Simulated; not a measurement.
**SnO2 (Pa-3, No. 205, 12 atoms in the cell; start mp-697; a measured phase of this formula has another space group): smallest direct gap on the k points sampled by level of theory**

No measured value is used here.

```
level (code)        value (eV)
------------------  ----------
LDA              0.90
PBEsol            [?]
r²SCAN           1.60
HSE06+SOC        2.59
PBE0             3.29
```

Question: Complete the blanks.

Answer: 
- PBEsol, value (eV): 0.93

At these levels the smallest gap is indirect and lower: LDA 0.81, PBEsol 0.84, r²SCAN 1.52, HSE06+SOC 2.51, PBE0 3.21 eV. Computed values are for a static lattice. Spin–orbit coupling is included only where a level's name says +SOC; with heavier elements it mostly lowers gaps and can invert bands.  Values are at the PBEsol cell. Cutoffs and k meshes differ between the levels. The program's density-functional and Hartree–Fock values are scalar-relativistic unless marked +SOC, with PAW data made under PBE.

A start named mp-… is a Materials Project structure, which need not be a measured phase.
